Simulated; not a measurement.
MgS under load (space group I4/mmm), PBEsol, rigid bands. Condition of this run: biaxial strain xx = yy = -1.5 %, z clamped. Band gap 2.72 eV, N_c = 1.11e19 cm⁻³ and N_v = 4.82e19 cm⁻³ at 300 K, conductivity masses along z (a = (0.00, 2.55, 2.59) Å; b = (2.55, 0.00, 2.59) Å; c = (2.55, 2.55, 0.00) Å) of 0.308 mₑ (electrons) and 0.940 mₑ (holes). Take k_BT = 0.02585 eV.

Problem. What thermal injection velocity √(2k_BT/πm) limits a ballistic channel along the direction named?

Solution. 9.69e6 cm/s for electrons and 5.55e6 cm/s for holes, a ratio of √(m_h/m_e) = 1.75, for dilute carriers.

Problem. A film of it is 3 nm thick, with its normal along the direction named. Estimate the confinement energies in an infinite well.

Solution. ħ²π²/(2m t²) = 0.376 eV·nm²/(m/mₑ × t²) gives 136 meV for electrons and 44.4 meV for holes, so the gap would widen to about 2.90 eV. Finite barriers and nonparabolic bands lower this, and with several valleys or bands the heaviest mass along the normal sets the lowest level, not this average.

Problem. Find the intrinsic carrier density and the intrinsic Fermi level.

Solution. n_i = √(N_c N_v) exp(−E_g/2k_BT) = 2.31e19 × exp(−52.61) = 3.3e-4 cm⁻³. The level lies (k_BT/2) ln(N_v/N_c) = 19 meV from mid-gap (positive towards the conduction band). Each 0.1 eV added to the gap lowers n_i by a factor of 6.9.

Rigid bands with the computed gap; masses take one relaxation time for all states. Spin-orbit coupling is left out; where it splits the top of the valence band, N_v and the p-type Seebeck coefficient come out somewhat high without it.
